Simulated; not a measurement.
## Element substitutions in PtGe

Base system: PtGe (space group Pnma, No. 62; a = 5.735 Å, b = 3.710 Å, c = 6.080 Å).

Each row replaces one element on all its sites; cell and atoms are relaxed.

Levels (PAW): PBEsol (420 eV, without spin-orbit coupling); r2SCAN (500 eV, without spin-orbit coupling).

Pressures by level, all at the geometries relaxed with PBEsol:

| case | PBEsol | r2SCAN |
|---|---|---|
| base | 0.0 GPa | 2.1 GPa |
| Pt → Mo | 0.0 GPa | 3.5 GPa |
| Ge → Pb | 0.0 GPa | 2.8 GPa |

Single points use the geometry relaxed with PBEsol. Their cutoffs differ, which shifts pressures a little. Stability against distortions was not tested. As relaxed here, MoGe and PtPb are hypothetical phases, not in the database extracts checked. All final runs are without spin polarisation. MoGe and PtPb changed shape or symmetry markedly on relaxing and may have left the parent's structure type.
